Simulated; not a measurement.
# PBE-D3(BJ) against r2SCAN+rVV10: Bi2Te3, Bi on a Te site (antisite)

Start from a 15-atom supercell of Bi₂Te₃ in the Bi2Te3 type structure (space group R-3m, No. 166; a = 4.387 Å, c = 30.286 Å (hexagonal axes)) at its relaxed geometry.

(Cell as relaxed with PBE-D3(BJ).)

Levels (PAW): PBE-D3(BJ) (420 eV, no SOC); r2SCAN+rVV10 (500 eV, spin-orbit coupling left out).

Each level relaxes its own structure.

Modification: one Te atom in the central layer of a quintuple layer (Wyckoff site 3a, bonded to six Bi) is replaced by Bi, atoms relaxed at fixed cell, starting from a slightly rattled geometry.

| quantity | PBE-D3(BJ) | r2SCAN+rVV10 |
|---|---|---|
| pressure | -0.3 GPa | … |
| largest displacement of a host atom from its site in the perfect cell | 0.08 Å | … |

### Question
Predict the r2SCAN+rVV10 column.

### Answer

- pressure, r2SCAN+rVV10: -0.4 GPa
- largest displacement of a host atom from its site in the perfect cell, r2SCAN+rVV10: 0.08 Å

The two agree on the largest displacement of a host atom from its site in the perfect cell. Neither level is exact; r2SCAN+rVV10 is the comparison here, not a measurement.

In so small a cell the defect repeats every few ångströms: this is an ordered compound, not a dilute defect. A case with no gap was solved on a k-mesh chosen for an insulator, which is coarse for it. Seeded moments were not kept for Bi on a Te site (antisite).
